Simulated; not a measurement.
Take VN in the rock salt structure (space group Fm-3m, No. 225; a = 4.119 Å; ferromagnetic; relaxed with 0.1 eV smearing) as the base. Axes: x, y, z lie along the cube axes.

Calculations: DFT with r2SCAN, PAW potentials and a 500 eV plane-wave cutoff, scalar-relativistic without spin-orbit coupling, earlier PAW set.

For the base:

- Pressure: 0.0 GPa

It is then changed as follows: a pure shear with ε_xy = ε_yx = -0.0148; the atoms relax in the strained cell.

### Question
Estimate the effect on the pressure.

### Answer
The pressure (mean of the normal stresses, compression positive) goes from zero to 0.6 GPa.

Other magnetic orders, which the real material may have, were not ruled out. Stability against distortions was not tested. Seeded moments were not kept for the base.
